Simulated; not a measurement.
CH3 on the 1x1 (100) surface of monoclinic ZrO2 (cut with top plane 2 O), one in a 1x1 cell, energies for each (28.2 Å²). Energies are against CH4(g) − ½ H2(g), without zero-point or thermal terms; each row is named by its start.

Host crystal: monoclinic ZrO2, with a band gap (PBE, scalar-relativistic without spin-orbit coupling).

Level of theory: PBE (plane waves to 420 eV, PAW).

Set-up: 28 atoms, 9.4 Å thick at the start under the adsorbate (thin: gaps and levels are the slab's own); mesh 4x4x1; 0.01 eV smearing; dipole correction on; 12 atoms held, the rest relaxed; each run with such symmetry as its start has; spin-polarised, no spin-orbit, no U, no dispersion correction.

A negative adsorption energy means that the adsorbate is more stable on the surface than in its reference. Starts that drift may end in the same place. "Bonded to" goes by distance alone: at 2.84 Å from Zr and with a moment of 1.0 μB, CH3 is still a weakly held radical. On top of O it binds as a methoxy group, and the odd electron goes into the slab's conduction band, spread out and without a moment (a metallic state; no localised electron was tried). Heights count from the host atoms within 0.3 Å of the top one.

```json
[
 {"starting site": "top O", "E_ads (eV)": "2.00", "height (Å)": "1.48", "nearest host atom (Å)": "O 1.42", "bonded to": "O", "change of the vacuum step (eV)": "-2.02", "lateral drift (Å)": "0.2", "moment (μB)": "0.0"},
 {"starting site": "over Zr at depth 1.1 Å", "E_ads (eV)": "2.17", "height (Å)": "1.44", "nearest host atom (Å)": "Zr 2.84", "bonded to": "Zr", "change of the vacuum step (eV)": "-0.92", "lateral drift (Å)": "1.4", "moment (μB)": "1.0"},
 {"starting site": "hollow O-O-O", "E_ads (eV)": "2.17", "height (Å)": "1.43", "nearest host atom (Å)": "Zr 2.84", "bonded to": "Zr", "change of the vacuum step (eV)": "-0.91", "lateral drift (Å)": "0.9", "moment (μB)": "1.0"},
 {"starting site": "hollow O-O-O over O at depth 6.9 Å", "E_ads (eV)": "2.17", "height (Å)": "1.44", "nearest host atom (Å)": "Zr 2.84", "bonded to": "Zr", "change of the vacuum step (eV)": "-0.91", "lateral drift (Å)": "0.2", "moment (μB)": "1.0"},
 {"starting site": "bridge O-O (span 5.2 Å)", "E_ads (eV)": "2.17", "height (Å)": "1.44", "nearest host atom (Å)": "Zr 2.84", "bonded to": "Zr", "change of the vacuum step (eV)": "-0.91", "lateral drift (Å)": "1.1", "moment (μB)": "1.0"},
 {"starting site": "bridge O-O (span 5.4 Å)", "E_ads (eV)": "2.17", "height (Å)": "1.43", "nearest host atom (Å)": "Zr 2.84", "bonded to": "Zr", "change of the vacuum step (eV)": "-0.91", "lateral drift (Å)": "0.4", "moment (μB)": "1.0"}
]
```
